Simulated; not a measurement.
System: rock-salt TaC. Method: r²SCANh (plane waves, PAW).

The run printed, among other lines:

```
WARN output.stress: scf.exx.energy_threshold = 1e-6 eV is looser than the 2e-8 eV advised for a stress under a hybrid functional (1e-8 eV for each atom of the …
Crystal: 2 atoms, lattice volume = 20.978 Å³
Basis set: ecut = 520 eV, 537 PW (Γ), exchange–correlation on 72×72×72 points (27 copies of the dense FFT grid, shifted against one another)
Bands: 13, of which v1, the nominal top of the filled ones, is band 9 counted from 1 (8 counted from 0)
Symmetry: 48 space group operations
Space group: Fm-3m (ITA 225), of the structure as read, at distance tolerance 2.8e-5 Å
k-points: 47 of 1000
Functional: x = r2scan, c = r2scan; τ floored in thin density (d = 2e-4 eV/Å³), warm-up for x = 0.9 r2scan + 0.1 exact, c = r2scan; τ floored in thin density (d = 2e-4 eV/Å³)
SCF iter   1: F=—  HF=-10197.230426 eV  |F-HF|=—  |Δ(HF+E_count)|=         —  Δρ=6.93e-3  dr2=4.25e-3  dr2_τ=1.81e-1
SCF iter   2: F=—  HF=-10197.285672 eV  |F-HF|=—  |Δ(HF+E_count)|=   5.52e-2  Δρ=4.59e-3  dr2=1.85e-3  dr2_τ=1.84e-4
  ...
SCF 1 converged in 8 iterations: F = -10197.286938 eV  dr2 = 1.54e-10
Crystal: 2 atoms, lattice volume = 20.978 Å³
Initial density: handed on by an earlier stage of this run
Functional: x = 0.9 r2scan + 0.1 exact, c = r2scan; τ floored in thin density (d = 2e-4 eV/Å³)
Crystal: 2 atoms, lattice volume = 20.978 Å³
SCF iter   2: F=—  HF=-10195.530551 eV  |F-HF|=—  |Δ(HF+E_count)|=   2.41e-9  Δρ=4.64e-6  dr2=1.37e-9  dr2_τ=1.85e-10
SCF iter   3: F=-10195.530551 eV  HF=-10195.530551 eV  |F-HF|=4.55e-11  |Δ(HF+E_count)|=  1.75e-10  Δρ=8.15e-7  dr2=8.33e-11  dr2_τ=3.49e-11
SCF 3 converged in 3 iterations: F = -10195.530551 eV  dr2 = 8.33e-11
Free energy (F): -10195.530551 eV
Internal energy: -10195.529195 eV  (E = F + TS)
E sigma→0 (E₀):  -10195.529873 eV
Fermi energy:    21.227180 eV
--- Forces (eV/Å), atoms counted from 1 ---
  atom   1  Ta    -0.00000000     0.00000000    -0.00000000
  atom   2  C      0.00000000    -0.00000000     0.00000000
--- Stress (GPa, compression-positive) ---
       19.829232       0.000000       0.000000
        0.000000      19.829232      -0.000000
        0.000000       0.000000      19.829232
  P = ⅓ Tr σ = 19.8292 GPa (198.292 kbar)
```

Question: Write an input file that could have produced this run (the log leaves some choices open).

Answer: One answer among several that fit: 
Input:
```yaml
crystal:
  lattice:
    - [0.0, 2.1889965119, 2.1889965119]
    - [2.1889965119, 0.0, 2.1889965119]
    - [2.1889965119, 2.1889965119, 0.0]
  atoms:
    - { symbol: Ta, position: [0.0, 0.0, 0.0] }
    - { symbol: C, position: [0.5, 0.5, 0.5] }
basis:
  ecutwfc: 520
  ecutrho_ratio: 4
  xc_grid: 3
kpoints:
  mp_grid: { grid: [10, 10, 10] }
hamiltonian:
  xc: r2scanh
  dispersion: none
  pseudopotentials: { kind: paw }
scf:
  occupations: { method: fermi_dirac, width: 0.05 }
  convergence: { dr2_threshold: 0.0000000002 }
output:
  forces: true
  stress: true
  eigenvalues: true
```

The cell is one volume of an energy–volume scan, off the minimum.

The PAW data were made under PBE.

Note: the run warned that the count of filled bands differs between k points.
